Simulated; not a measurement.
# Lu with two functionals, pressure 0.3 GPa

The reference is Lu in the hcp (Mg type) structure (space group P6_3/mmc, No. 194; a = 3.5071 Å, c = 5.4621 Å).

(Cell as relaxed with PBE.)

Levels (PAW, earlier PAW set): PBE (420 eV, no spin-orbit coupling); r2SCAN (500 eV, no spin-orbit coupling).

Each level relaxes its own structure.

| base | PBE | r2SCAN |
|---|---|---|
| volume per atom | 29.09 Å³ | 28.99 Å³ |
| lattice parameter a | 3.507 Å | 3.504 Å |
| band gap | zero | zero |

Now apply this change: cell and atoms relaxed at a pressure of 0.3 GPa.

```json
[
 {"quantity": "c/a ratio", "PBE": "1.557", "r2SCAN": "___"},
 {"quantity": "shortest interatomic distance", "PBE": "3.393 Å", "r2SCAN": "___"}
]
```

**Question.** What does r2SCAN give?

**Answer.** 
- c/a ratio, r2SCAN: 1.555
- shortest interatomic distance, r2SCAN: 3.387 Å

PBE's c/a ratio lies 0.002 above r2SCAN's; PBE's shortest interatomic distance lies 0.0054 Å above r2SCAN's (0.2 %). Neither level is exact; r2SCAN is the comparison here, not a measurement.

Load acts through the strain it causes; cell and atoms are relaxed under it. Stability against distortions was not tested.
